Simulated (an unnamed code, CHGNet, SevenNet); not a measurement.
**AlB2-type YSi₂: properties by level of theory**

| level (code) | equilibrium lattice constant a (Å) | lattice parameter c (Å) |
|---|---|---|
| CHGNet-r²SCAN | 4.016 | 4.090 |
| SevenNet-0 | [?] | [?] |
| LDA (unnamed code) | [?] | 3.867 |
| PBE-D3(BJ) (unnamed code) | [?] | [?] |
| r²SCAN (unnamed code) | 4.068 | [?] |

The cell is an idealised one with every silicon site filled; the real AlB2-type yttrium silicide has silicon vacancies, so its lattice parameters differ from these.

Fill in the missing entries.


- SevenNet-0, equilibrium lattice constant a (Å): 4.108
- SevenNet-0, lattice parameter c (Å): 3.954
- LDA (unnamed code), equilibrium lattice constant a (Å): 4.032
- PBE-D3(BJ) (unnamed code), equilibrium lattice constant a (Å): 4.053
- PBE-D3(BJ) (unnamed code), lattice parameter c (Å): 3.890
- r²SCAN (unnamed code), lattice parameter c (Å): 3.999

Caveats: the relaxation could not lower the start's symmetry, so the cell can be a saddle point above a distorted one (CHGNet-r²SCAN, SevenNet-0, LDA, PBE-D3(BJ), r²SCAN). The unnamed code's density-functional and Hartree–Fock values are scalar-relativistic unless marked +SOC, with PAW data made under PBE.

The crystal itself was run without spin with LDA, PBE-D3(BJ), r²SCAN; a magnetic state was not tried in these runs.

The computed numbers hold no vibrational or temperature effects.
